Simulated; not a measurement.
# LiAlO₂ (R-3m, No. 166, 4 atoms in the cell; start mp-8001; another space group than a measured phase of this formula)

Computed with LDA (plane waves, PAW).

Settings: plane-wave cutoff 500 eV, 16×16×16 k mesh, gaussian smearing 0.02 eV, scalar-relativistic PAW data made under PBE.

Cell (relaxed at this level):

Space group R-3m, hexagonal axes (No. 166); a = b = 2.7724 Å, c = 13.9439 Å, α = β = 90.00°, γ = 120.00°

| atom | site | symmetry | x | y | z |
|---|---|---|---|---|---|
| Li | 3a | -3m | 0.0000 | 0.0000 | 0.0000 |
| Al | 3b | -3m | 0.0000 | 0.0000 | 0.5000 |
| O | 6c | 3m | 0.0000 | 0.0000 | 0.2394 |
(The calculation used a cell of 4 atoms; values per cell refer to that cell.)

```
Property                       Result
--------  ---------------------------
band gap  6.85 eV (on the SCF k mesh)
```

Note: the relaxation could not lower the start's symmetry, so the cell can be a saddle point above a distorted one.

Cost on a shared machine: roughly 40 core-seconds.

A start named mp-… is a Materials Project structure, which need not be a measured phase.
